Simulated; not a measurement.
# Sr2Sb (I4/mmm, No. 139): properties by level of theory

| level (code) | lattice parameter a (Å) | c axis length (Å) | formation enthalpy (eV/atom) |
|---|---|---|---|
| LDA | 4.878 | 17.417 | -0.933 |
| PBE | 5.056 | 17.836 | -0.866 |
| PBEsol | 4.957 | 17.620 | -0.887 |
| PBE-D3(BJ) | 4.959 | 17.649 | -0.893 |
| PBE-D4 | 4.989 | 17.720 | -0.808 |
| r²SCAN+rVV10 | 5.008 | 17.743 | -1.060 |

Caveats: a distance lies near a switch of the dispersion term, which can move the cell (PBE-D4). The program's density-functional and Hartree–Fock values are scalar-relativistic unless marked +SOC, with PAW data made under PBE.

The program is a quantum-chemistry and plane-wave code.
